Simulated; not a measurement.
Starting structure for the (111) surface of germanium, Cl on 3 of 4 dangling bonds, none on a one-bond Ge at depth 0.0 Å (bottom of the slab: built like the top, H on every dangling bond, free).

```
CELL_PARAMETERS angstrom
      8.14587     0.00000     0.00000
     -4.07294     7.05453     0.00000
      0.00000     0.00000    31.00000
ATOMIC_POSITIONS crystal
  Ge 0.50000 0.00000 0.31519
  Ge 0.50000 0.50000 0.31519
  Ge 0.00000 0.00000 0.31519
  Ge 0.00000 0.50000 0.31519
  Ge 0.16667 0.83333 0.34201
  Ge 0.16667 0.33333 0.34201
  Ge 0.66667 0.83333 0.34201
  Ge 0.66667 0.33333 0.34201
  Ge 0.66667 0.83333 0.42247
  Ge 0.66667 0.33333 0.42247
  Ge 0.16667 0.83333 0.42247
  Ge 0.16667 0.33333 0.42247
  Ge 0.33333 0.66667 0.44929
  Ge 0.33333 0.16667 0.44929
  Ge 0.83333 0.66667 0.44929
  Ge 0.83333 0.16667 0.44929
  Ge 0.83333 0.66667 0.52974
  Ge 0.83333 0.16667 0.52974
  Ge 0.33333 0.66667 0.52974
  Ge 0.33333 0.16667 0.52974
  Ge 0.50000 0.50000 0.55656
  Ge 0.50000 0.00000 0.55656
  Ge 0.00000 0.50000 0.55656
  Ge 0.00000 0.00000 0.55656
  Ge 0.00000 0.50000 0.63702
  Ge 0.00000 0.00000 0.63702
  Ge 0.50000 0.50000 0.63702
  Ge 0.50000 0.00000 0.63702
  Ge 0.66667 0.33333 0.66384
  Ge 0.66667 0.83333 0.66384
  Ge 0.16667 0.33333 0.66384
  Ge 0.16667 0.83333 0.66384
  H  0.50000 0.00000 0.26455
  H  0.50000 0.50000 0.26455
  H  0.00000 0.00000 0.26455
  H  0.00000 0.50000 0.26455
  Cl 0.66667 0.83333 0.73545
  Cl 0.16667 0.33333 0.73545
  Cl 0.16667 0.83333 0.73545
```

The numbers are results of PBE (plane waves to 420 eV, PAW), not measurements.

Set-up: 39 atoms, 14.6 Å thick at the start with caps and adatoms; mesh 4x4x1; 0.025 eV smearing; dipole correction on; 8 atoms held, the rest relaxed; start symmetry kept, larger cells not searched; spin-polarised, no spin-orbit, no U. Held atoms (counted from 1): 13, 14, 15, 16, 17, 18, 19, 20.

Q: Which atoms move most when this structure relaxes, how far, and what energy is gained?

A: the energy falls by 0.24 eV. The run ends with a moment of 0.0 μB a cell, a value that depends on the mesh. It is one candidate, not shown to be the stable structure of the face. Moves over a fifth of the largest (Å, atoms counted from 1):

```tsv
atom	Δx	Δy	Δz
Ge29	0.00	0.00	0.61
Ge25	-0.16	-0.10	0.04
Ge27	0.16	-0.10	0.04
Ge28	0.00	0.19	0.04
Cl37	0.00	0.00	-0.14
Cl38	0.00	0.00	-0.14
Cl39	0.00	0.00	-0.14
Ge30	-0.05	-0.03	-0.11
Ge31	0.00	0.06	-0.11
Ge32	0.05	-0.03	-0.11
```

Path of the relaxation:

| step | E − E_final (eV) | largest force component (eV/Å) |
|---|---|---|
| 1 | 0.239 | 0.504 |
| 2 | 0.151 | 0.245 |
| 3 | 0.119 | 0.138 |
| 4 | 0.113 | 0.118 |
| 5 | 0.095 | 0.201 |
| 6 | 0.014 | 0.163 |
| 8 | 0.001 | 0.051 |
| 9 | 0.000 | 0.022 |
